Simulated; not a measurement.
Start of a relaxation of fcc Al (1 1 1) on alpha quartz (0 0 1) (film strained to the substrate, faces as cut), prepared with a machine-learned potential:

```
CELL_PARAMETERS angstrom
      5.02113     0.00000    -0.01971
     -2.51056     4.34842    -0.03691
     -1.14769    -0.64143    25.77160
ATOMIC_POSITIONS crystal
  Si 0.97468 0.46874 0.07761
  Si 0.57184 0.52756 0.22265
  Si 0.50164 0.99306 0.15189
  O  0.15520 0.33557 0.04216
  O  0.63440 0.83703 0.19246
  O  0.73737 0.16184 0.10648
  O  0.80514 0.62370 0.04181
  O  0.43251 0.23911 0.18019
  O  0.18899 0.72677 0.12173
  Si 0.07424 0.50266 0.29391
  Si 0.63966 0.57676 0.43573
  Si 0.57520 0.04095 0.36459
  O  0.32550 0.44136 0.26670
  O  0.69529 0.89142 0.40913
  O  0.82656 0.18821 0.32036
  O  0.90196 0.59459 0.24807
  O  0.52374 0.30401 0.39148
  O  0.24555 0.78051 0.33745
  Si 0.14211 0.54455 0.50696
  Si 0.63425 0.10734 0.57716
  O  0.38283 0.47304 0.47895
  O  0.75913 0.96849 0.62606
  O  0.89943 0.23278 0.53501
  O  0.96473 0.64755 0.46456
  O  0.57856 0.37151 0.60021
  O  0.31974 0.81678 0.55159
  Al 0.17726 0.75286 0.70283
  Al 0.02059 0.17747 0.68711
  Al 0.58206 0.58340 0.65641
  Al 0.31573 0.13187 0.78809
  Al 0.99310 0.44818 0.78818
  Al 0.65080 0.77893 0.77494
  Al 0.34454 0.44968 0.88529
  Al 0.99146 0.78007 0.87333
  Al 0.69120 0.11976 0.86710
  Al 0.43244 0.95889 0.95419
  Al 0.95749 0.96712 0.99370
  Al 0.45692 0.47489 0.99281
```

Method: PBE (plane waves to 420 eV, PAW). Scalar-relativistic, without spin–orbit coupling; the runs are not spin-polarised. Its k-point mesh 7×7×1, Fermi–Dirac width 0.05 eV.

Held fixed: cell quantities a, b, gamma; free forces relaxed under 0.04 eV/Å.

### Question
What does it relax into, and how much energy is released?

### Answer
The energy falls by 0.459 eV, and the end has space group P1.

```
CELL_PARAMETERS angstrom
      5.01816    -0.00180    -0.17365
     -2.50924     4.34923     0.03206
     -1.93758    -0.69063    25.59825
ATOMIC_POSITIONS crystal
  Si 0.84621 0.43904 0.07555
  Si 0.51345 0.51780 0.22032
  Si 0.39321 0.96278 0.14890
  O  0.02904 0.31833 0.04121
  O  0.56380 0.81907 0.18759
  O  0.58442 0.12783 0.09941
  O  0.69210 0.61180 0.03817
  O  0.35247 0.21323 0.18082
  O  0.06098 0.68040 0.12390
  Si 0.04613 0.50800 0.29290
  Si 0.65707 0.58692 0.43695
  Si 0.56863 0.05054 0.36469
  O  0.28977 0.44703 0.26588
  O  0.70133 0.89879 0.40916
  O  0.81123 0.19749 0.32075
  O  0.85372 0.59228 0.24659
  O  0.52655 0.31488 0.39143
  O  0.23181 0.79305 0.33582
  Si 0.17887 0.54980 0.50903
  Si 0.69362 0.11705 0.57940
  O  0.40816 0.47966 0.47924
  O  0.83157 0.99382 0.63094
  O  0.93865 0.23567 0.53568
  O  0.99132 0.65636 0.46553
  O  0.63798 0.38439 0.59909
  O  0.37184 0.82148 0.55412
  Al 0.28904 0.77094 0.70579
  Al 0.12269 0.19210 0.69093
  Al 0.69768 0.59665 0.65650
  Al 0.48652 0.14358 0.79239
  Al 0.11289 0.41393 0.78930
  Al 0.77932 0.76160 0.76617
  Al 0.46147 0.47552 0.88507
  Al 0.07499 0.77930 0.86264
  Al 0.80255 0.14549 0.88761
  Al 0.34541 0.99387 0.95471
  Al 0.84635 0.94873 0.99389
  Al 0.31101 0.47981 0.99078
```
